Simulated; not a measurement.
Here is the system:

```xyz
10
Lattice="4.9974 0.0000 0.0000 -2.4987 4.3279 0.0000 2.4987 1.4426 4.4836" Properties=species:S:1:pos:R:3 pbc="T T T"
Ga     2.4987     1.4426     2.5411
Ga     2.4987     4.3279     1.9424
Ga     4.9974     2.8853     4.1842
Ga     0.0000     2.8853     0.2994
O      3.2562     2.7547     1.1209
O      1.7412     3.0158     3.3627
O      0.9837     1.4426     1.1209
O      4.0137     4.3279     3.3627
O      0.7575     4.4585     1.1209
O      4.2399     1.3120     3.3627
```

Space group of this cell: R-3c, corundum. The cell is taken as given; by r2SCAN its mean pressure is -1.4 GPa.

Calculation: r2SCAN (plane waves, PAW).

The current runs along the normal of the first two printed vectors; no spin-orbit coupling. Scaled by the factor s: the length along the current (ions clamped). Meshes 8×8×8 and 12×12 across the current in all rows.

```json
[
 {"s": "0.97", "mean pressure (GPa)": "5.5", "slowest mid-gap decay constant κ (1/Å)": "0.259"},
 {"s": "1.00", "mean pressure (GPa)": "-1.4", "slowest mid-gap decay constant κ (1/Å)": "0.244"},
 {"s": "1.03", "mean pressure (GPa)": "-7.2", "slowest mid-gap decay constant κ (1/Å)": "?"}
]
```

### Question
Take the slope of the slowest mid-gap decay constant κ against ln s from the two given rows, extrapolate to s = 1.03, and say what the run there gives.

### Answer
Slope = (0.259 − 0.244) / ln 0.97 = -0.492 1/Å. The line gives 0.244 + (-0.492) × ln 1.03 = 0.229 1/Å. The run gives 0.229 1/Å, the same as the line to the digits shown.
